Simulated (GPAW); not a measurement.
## How far to go with the k-point mesh: GaP (R3m, 2 atoms in the cell)

```xyz
2
Lattice="0.0000 2.7332 2.7332 2.7332 0.0000 2.7332 2.7332 2.7332 0.0000" Properties=species:S:1:pos:R:3 pbc="T T T"
Ga     0.0289     0.0289     0.0289
P      1.3666     1.3666     1.3666
```

Level of theory: PBE, GPAW PAW datasets PBE (gpaw-data 1.0.1) (plane waves; GPAW 25.7.0).

Base settings: mode = pw; ecut = 600 eV; xc = PBE; kpts = 7 7 7; mesh shift (steps) = 0 0 0; occupations.name = fermi-dirac; occupations.width = 0.02 eV; nbands = -4; convergence.density = 1e-05 e/electron; convergence.energy = 1e-05 eV/electron.

The second cell is the first with its lattice scaled by 0.98.

Only quantities that move along the ladder and can be compared are tabulated.

The count of work is k-points × plane waves × bands × iterations; it is no time. Core times come from one kind of shared machine, to one figure; runs under 30 s give none.

The starting cell has typed, rounded lattice constants, without a prior relaxation at this level. Its lattice was rescaled by up to half a per cent. One atom was moved a little off its site on purpose. In the base run, with a pressure of about 4 GPa the cell is away from its equilibrium volume at this level.

```tsv
kpts	free energy less the last step's (meV/atom)	energy of the compressed cell less the first (meV/atom)	pressure (GPa)	largest difference of a force vector from the last step's (eV/Å)	gap on the mesh (eV)	count of work / last	core time / last (rough)
2 2 2	1117.40	109.95	10.83	0.045	1.365	0.0029	–
3 3 3	250.73	65.33	5.36	0.018	1.638	0.0060	–
4 4 4	70.73	55.86	4.22	0.007	1.537	0.0093	–
5 5 5	22.70	53.24	3.91	0.003	1.533	0.013	–
6 6 6	7.99	52.49	3.83	0.001	1.559	0.023	–
7 7 7	3.02	52.29	3.81	0.001	1.524	0.033	–
8 8 8	1.21	52.24	3.80	0.000	1.563	0.046	–
9 9 9	0.50	52.24	3.80	0.000	1.528	0.067	0.08
10 10 10	0.22	52.24	3.81	0.000	1.544	0.096	0.09
11 11 11	0.10	52.25	3.81	0.000	1.534	0.12	0.2
12 12 12	0.04	52.25	3.81	0.000	1.530	0.16	0.2
13 13 13	0.02	52.25	3.81	0.000	1.539	0.19	0.2
15 15 15	0.00	52.25	3.81	0.000	1.544	0.28	0.3
17 17 17	0.00	52.26	3.81	0.000	1.533	0.40	0.5
18 18 18	0.00	52.26	3.81	0.000	1.529	0.48	0.5
23 23 23	0.00	52.26	3.81	0.000	1.526	1.0	1
```

Coarsest kpts that holds the pressure within 0.05 GPa of the last step, with all finer ones: 6 6 6, at 0.023 of the last step's count of work; the step before is off by 0.10 GPa.

Coarsest kpts that holds the forces within 0.005 eV/Å of the last step, with all finer ones: 5 5 5, at 0.013 of the last step's count of work; the step before is off by 0.007 eV/Å.

Coarsest kpts that holds the free energy within 2 meV/atom of the last step, with all finer ones: 8 8 8, at 0.046 of the last step's count of work; the step before is off by 3.0 meV/atom.

The energy difference between the two cells stays within 1 meV/atom of the last step's from 5 5 5 on, the total only from 9 9 9 on: much of the error is common to both cells and cancels.

The gap on the mesh jumps up and down from mesh to mesh; it is no smooth measure of convergence.
